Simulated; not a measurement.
A structure of (Ti,Nb)2AlC alloy cell Al4NbTi7C4 (211 MAX phase start) off equilibrium:

```yaml
crystal:
  lattice:
    - [3.07502, 0.00000, 0.00000]
    - [0.00000, 5.32630, -0.00020]
    - [0.00000, -0.00052, 13.73849]
  atoms:
    - { symbol: Ti, position: [0.00000, 0.33346, 0.08300] }
    - { symbol: Ti, position: [0.50000, 0.83328, 0.08291] }
    - { symbol: Ti, position: [0.50000, 0.16670, 0.91593] }
    - { symbol: Ti, position: [0.00000, 0.66665, 0.91595] }
    - { symbol: Ti, position: [0.50000, 0.16636, 0.58370] }
    - { symbol: Ti, position: [0.00000, 0.66625, 0.58651] }
    - { symbol: Nb, position: [0.00000, 0.33462, 0.41201] }
    - { symbol: Ti, position: [0.50000, 0.83323, 0.41678] }
    - { symbol: Al, position: [0.00000, 0.33190, 0.75039] }
    - { symbol: Al, position: [0.50000, 0.83463, 0.75097] }
    - { symbol: Al, position: [0.50000, 0.16150, 0.24775] }
    - { symbol: Al, position: [0.00000, 0.67152, 0.24887] }
    - { symbol: C, position: [0.00000, 0.00010, 0.99952] }
    - { symbol: C, position: [0.50000, 0.49993, 0.99956] }
    - { symbol: C, position: [0.00000, 0.99404, 0.50181] }
    - { symbol: C, position: [0.50000, 0.50583, 0.50433] }
```

These are PBE (plane waves to 420 eV, PAW) values and carry that method's errors. No spin–orbit coupling; the runs are not spin-polarised. Its k-point mesh 10×6×3, Fermi–Dirac width 0.05 eV.

Question: What forces act on the atoms (eV/Å, in the order given), and what is the pressure?

Answer: 
```json
[
 {"atom": "Ti1", "Fx": "0.000", "Fy": "-0.021", "Fz": "0.045"},
 {"atom": "Ti2", "Fx": "0.000", "Fy": "0.021", "Fz": "-0.101"},
 {"atom": "Ti3", "Fx": "0.000", "Fy": "-0.001", "Fz": "0.085"},
 {"atom": "Ti4", "Fx": "0.000", "Fy": "-0.004", "Fz": "0.065"},
 {"atom": "Ti5", "Fx": "0.000", "Fy": "-0.009", "Fz": "0.163"},
 {"atom": "Ti6", "Fx": "0.000", "Fy": "0.064", "Fz": "-0.237"},
 {"atom": "Nb7", "Fx": "0.000", "Fy": "-0.074", "Fz": "0.476"},
 {"atom": "Ti8", "Fx": "0.000", "Fy": "-0.046", "Fz": "-0.137"},
 {"atom": "Al9", "Fx": "0.000", "Fy": "-0.026", "Fz": "0.020"},
 {"atom": "Al10", "Fx": "0.000", "Fy": "0.024", "Fz": "0.015"},
 {"atom": "Al11", "Fx": "0.000", "Fy": "0.045", "Fz": "0.064"},
 {"atom": "Al12", "Fx": "0.000", "Fy": "-0.018", "Fz": "-0.026"},
 {"atom": "C13", "Fx": "0.000", "Fy": "0.004", "Fz": "-0.021"},
 {"atom": "C14", "Fx": "0.000", "Fy": "-0.007", "Fz": "-0.032"},
 {"atom": "C15", "Fx": "0.000", "Fy": "0.434", "Fz": "-0.052"},
 {"atom": "C16", "Fx": "0.000", "Fy": "-0.386", "Fz": "-0.327"}
]
```

Pressure: -0.21 GPa.
